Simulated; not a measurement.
The (10-10) face of wurtzite BeO can be cut between different planes. Symmetric, stoichiometric slabs relaxed in the 1x1 cell (11.9 Å²): top plane Be + O, 0.78 Å over the next in the ideal cut; top plane Be + O, 1.57 Å over the next in the ideal cut.

Level of theory: PBE (plane waves to 420 eV, PAW).

Task: Order them by surface energy (lowest first) at the level PBE.

Result: the cut with an outer spacing of 0.78 Å (1.30 J/m²), the cut with an outer spacing of 1.57 Å (4.48 J/m²)
